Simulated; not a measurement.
Start from LiBr in the rock salt structure (space group Fm-3m, No. 225; a = 5.511 Å). Axes: x, y, z lie along the cube axes.

Level of theory: Kohn–Sham DFT with the PBE functional, run with PAW and 420 eV plane waves, without spin-orbit coupling.

Before the change:

- Shortest interatomic distance: 275.6 pm
- Band gap: 4.91 eV
- Smallest direct gap: 4.91 eV

One thing is altered: a free-standing slab of 3 layers (6 atoms, 2 a layer) is cut normal to the z axis, with 15 Å of vacuum and the in-plane cell held at bulk.

Problem. What happens to the excess energy per area of both faces, shortest interatomic distance, band gap, change of the spacing d12 from its bulk value of 2.756 Å and smallest direct gap?

Solution. The excess energy per area of both faces (slab less bulk energy over the cell's area: twice a surface energy) is 0.21 J/m²; the shortest interatomic distance drops by 15.44 pm (275.6 pm → 260.1 pm); the band gap drops by 0.09 eV, from 4.91 eV to 4.82 eV; the change of the spacing d12 from its bulk value of 2.756 Å comes out as -2.0 %; the smallest direct gap stays 4.91 eV.

The excess energy carries the mismatch between the slab's and the bulk's meshes. Whether these cells are dynamically stable was not tested.
